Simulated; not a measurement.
Reference: Ru (Pm-3m), PBEsol, rigid bands (plane waves, PAW, scalar-relativistic); axes and stresses refer to this cell.

```yaml
crystal:
  lattice:
    - [2.47955, 0.00000, 0.00000]
    - [0.00000, 2.47955, 0.00000]
    - [0.00000, 0.00000, 2.47955]
  atoms:
    - { symbol: Ru, position: [0.00000, 0.00000, 0.00000] }
```

The root-mean-square Fermi velocity comes out as 5.9 ×10⁵ m/s and the resistivity times mean free path is 4.0 ×10⁻¹⁶ Ω·m². The density of states at the Fermi level per atom is 1.43 states/eV.

Question: Change: functional PBE, cell relaxed with it. What happens to root-mean-square Fermi velocity, resistivity times mean free path, density of states at the Fermi level per atom?

Answer: root-mean-square Fermi velocity goes to 5.6 ×10⁵ m/s, a move of 5 %; resistivity times mean free path moves little, to 4.1 ×10⁻¹⁶ Ω·m²; density of states at the Fermi level per atom rises to 1.52 states/eV.

Question: Change: functional r2SCAN on the same cell. What happens to root-mean-square Fermi velocity, resistivity times mean free path, density of states at the Fermi level per atom?

Answer: root-mean-square Fermi velocity goes to 6.1 ×10⁵ m/s, a move of 4 %; resistivity times mean free path moves little, to 4.0 ×10⁻¹⁶ Ω·m²; density of states at the Fermi level per atom goes to 1.36 states/eV, a move of 5 %.

Metals at this level; values at 300 K, both spins, means over directions. As a rough test of the mesh, the Fermi surface's area from every second k point differs by less than 1 %. The product of resistivity and mean free path takes one path for all states. Spin-orbit coupling is left out unless a row names it. 

Ru (Pm-3m) is not the form stable at room temperature and pressure; it is a hypothetical simple cubic form.
